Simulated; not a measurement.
## (Sn)2/(CdTe)4 zinc blende (110) superlattice on InSb (the substrate's cell is 0.3 % off cubic on its mesh, so the two in-plane strains differ)

A (110) superlattice of 2 layers of Sn and 4 of CdTe (both in the zinc blende type), in-plane lattice that of InSb; the cell holds Sn4Cd4Te4; the substrate's cell, relaxed on its own mesh, departs from cubic by 0.3 %.

Values marked by level come from PBE (plane waves to 420 eV, PAW); HSE06 (plane waves to 420 eV, PAW). Geometries and values that name no level are of the first. No spin–orbit coupling; with elements this heavy it can move edges by tenths of an eV. Its k-point mesh 7×5×2, Fermi–Dirac width 0.01 eV. HSE06 ran on meshes of its own (4×3×1); its edges and gaps are taken over the mesh and over extra points off it, mostly where PBE has its edges.

```
Item                                                                                              Result
-----------------------------------------------------------------------  -------------------------------
period                                                                                           14.14 Å
in-plane lattice vector                                                                          4.696 Å
strain of bulk Sn held on this lattice, in plane and along the normal    -0.25 and -0.50 %, then +0.45 %
strain of bulk CdTe held on this lattice, in plane and along the normal  +0.37 and +0.11 %, then -0.18 %
PBE gap of the superlattice over the mesh and listed points off it                         under 0.05 eV
HSE06 gap of the superlattice over the mesh and listed points off it                             0.39 eV
```

```yaml
crystal:
  lattice:
    - [4.69647, 0.00000, 0.00000]
    - [0.00000, 6.62475, 0.00000]
    - [0.00000, 0.00000, 14.14046]
  atoms:
    - { symbol: Sn, position: [0.00000, 0.98044, 0.00936] }
    - { symbol: Sn, position: [0.50000, 0.22905, 0.99289] }
    - { symbol: Sn, position: [0.50000, 0.48044, 0.15816] }
    - { symbol: Sn, position: [0.00000, 0.72905, 0.17463] }
    - { symbol: Cd, position: [0.00000, 0.99709, 0.32872] }
    - { symbol: Te, position: [0.50000, 0.25734, 0.33564] }
    - { symbol: Cd, position: [0.50000, 0.51919, 0.50025] }
    - { symbol: Te, position: [0.00000, 0.76689, 0.50273] }
    - { symbol: Cd, position: [0.00000, 0.01919, 0.66727] }
    - { symbol: Te, position: [0.50000, 0.26689, 0.66479] }
    - { symbol: Cd, position: [0.50000, 0.49709, 0.83880] }
    - { symbol: Te, position: [0.00000, 0.75734, 0.83188] }
```
